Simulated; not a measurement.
# A computed series for AlP: response to strain

Take AlP in the zinc blende structure (space group F-43m, No. 216) as the base.

```
AlP
1.0
    0.00000     2.75388     2.75388
    2.75388     0.00000     2.75388
    2.75388     2.75388     0.00000
P Al
1 1
Direct
  0.25000   0.25000   0.25000
  0.00000   0.00000   0.00000
```

Cartesian axes are those of the cell as printed.

Strains are applied to the cell and any free atomic positions relax; under biaxial strain the out-of-plane vector relaxes too; under stress the whole cell relaxes.

Level of theory: PBE (PAW; 420 eV plane waves; spin-orbit coupling left out).

Candidates:
(a) biaxial strain −0.87 %, plane normal [110], relaxed out of plane
(b) biaxial strain −0.37 %, plane normal [001], relaxed out of plane
(c) biaxial strain −2.70 %, plane normal [001], relaxed out of plane
(d) uniaxial stress, 1 GPa tension along z

Base values:

The smallest direct gap is 3.09 eV.

**Question.** Order them by smallest direct gap, lowest first.

**Answer.** (d) uniaxial stress, 1 GPa tension along z (3.03 eV), (b) biaxial strain −0.37 %, plane normal [001], relaxed out of plane (3.11 eV), (a) biaxial strain −0.87 %, plane normal [110], relaxed out of plane (3.13 eV), (c) biaxial strain −2.70 %, plane normal [001], relaxed out of plane (3.22 eV)

Stability under load was not tested beyond the relaxation.
